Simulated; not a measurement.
A bare Cu wire, cut from fcc along [100] but collapsed along its axis to a body-centred tetragonal packing on relaxing, 13 atoms a period, relaxed period 2.564 Å, atoms relaxed at each strain.

| strain | energy (meV a period) | axial force (nN) |
|---|---|---|
| -0.015 | +15.4 | -1.31 |
| +0.015 | +12.2 | +1.00 |

Calculation: PBE (plane waves to 420 eV, PAW). Mesh 1×1×18. No spin polarisation. Isolated but for its images some 10 Å away. An idealised model: the period is far shorter than the cube edge of fcc Cu, so the stiffness is that of the collapsed wire, not of an fcc one. It keeps the symmetry of its start and a single repeat unit, so it need not be a minimum against all distortions. Buckling under compression is shut out by symmetry and the short period. Energies are free energies at a Fermi–Dirac width of 0.05 eV, from the unstrained cell.

Largest distance between nuclei across the axis 8.2 Å.

Question: Work out the axial stiffness dF/dε in two ways, and what it means for a modulus.

Answer: From the forces: (+1.00 − (-1.31))/0.030 = 77.0 nN. From the energies: (E₊ + E₋)/(ε² c) = 0.0276 eV/(0.015² × 2.564 Å) = 47.84 eV/Å = 76.6 nN. The two agree to within 1 %. A modulus needs an area, which is a convention at this size: a disc as wide as the nuclei (8.2 Å) gives 146 GPa, one 2.5 Å wider 86 GPa.
